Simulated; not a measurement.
Data:

End structure of the (111)A surface of zinc-blende GaAs, Ga-terminated, F on every top atom (bottom of the slab: 3 H on 4 bottom sites):

```yaml
crystal:
  lattice:
    - [8.12558, 0.00000, 0.00000]
    - [-4.06279, 7.03696, 0.00000]
    - [0.00000, 0.00000, 30.50000]
  atoms:
    - { symbol: As, position: [0.00224, 0.99776, 0.32503] }
    - { symbol: As, position: [0.49553, 0.99776, 0.32503] }
    - { symbol: As, position: [0.00224, 0.50447, 0.32503] }
    - { symbol: As, position: [0.50000, 0.50000, 0.30791] }
    - { symbol: Ga, position: [0.34632, 0.19264, 0.34670] }
    - { symbol: Ga, position: [0.83333, 0.16667, 0.34726] }
    - { symbol: Ga, position: [0.34632, 0.65368, 0.34670] }
    - { symbol: Ga, position: [0.80736, 0.65368, 0.34670] }
    - { symbol: As, position: [0.33333, 0.16667, 0.42825] }
    - { symbol: As, position: [0.83333, 0.16667, 0.42825] }
    - { symbol: As, position: [0.33333, 0.66667, 0.42825] }
    - { symbol: As, position: [0.83333, 0.66667, 0.42825] }
    - { symbol: Ga, position: [0.16667, 0.33333, 0.45544] }
    - { symbol: Ga, position: [0.66667, 0.33333, 0.45544] }
    - { symbol: Ga, position: [0.16667, 0.83333, 0.45544] }
    - { symbol: Ga, position: [0.66667, 0.83333, 0.45544] }
    - { symbol: As, position: [0.16634, 0.33317, 0.53663] }
    - { symbol: As, position: [0.66683, 0.33317, 0.53663] }
    - { symbol: As, position: [0.16667, 0.83333, 0.53668] }
    - { symbol: As, position: [0.66683, 0.83366, 0.53663] }
    - { symbol: Ga, position: [0.99988, 0.00012, 0.56528] }
    - { symbol: Ga, position: [0.50024, 0.00012, 0.56528] }
    - { symbol: Ga, position: [0.99988, 0.49976, 0.56528] }
    - { symbol: Ga, position: [0.50000, 0.50000, 0.56508] }
    - { symbol: As, position: [0.00000, 0.00000, 0.64568] }
    - { symbol: As, position: [0.50000, 0.00000, 0.64568] }
    - { symbol: As, position: [0.00000, 0.50000, 0.64568] }
    - { symbol: As, position: [0.50000, 0.50000, 0.64547] }
    - { symbol: Ga, position: [0.33346, 0.16692, 0.67395] }
    - { symbol: Ga, position: [0.83333, 0.16667, 0.67408] }
    - { symbol: Ga, position: [0.33346, 0.66654, 0.67395] }
    - { symbol: Ga, position: [0.83308, 0.66654, 0.67395] }
    - { symbol: H, position: [0.99764, 0.00236, 0.27503] }
    - { symbol: H, position: [0.50473, 0.00236, 0.27503] }
    - { symbol: H, position: [0.99764, 0.49527, 0.27503] }
    - { symbol: F, position: [0.33378, 0.16756, 0.73154] }
    - { symbol: F, position: [0.83333, 0.16667, 0.73166] }
    - { symbol: F, position: [0.33378, 0.66622, 0.73154] }
    - { symbol: F, position: [0.83244, 0.66622, 0.73154] }
```

Set-up: 39 atoms, 14.1 Å thick at the start with caps and adatoms; mesh 3x3x1; 0.025 eV smearing; dipole correction on; single point; on the structure that PBE left under its start's symmetry; spin-polarised, no spin-orbit, no U. The slab shows no gap on its mesh. The starting moment vanished. The program's check for a lower electronic state was not made. It is one candidate, not shown to be the stable structure of the face.

Question: What work function of the top face does r2SCAN, at the PBE geometry and the start's symmetry give?

Answer: 9.19 eV
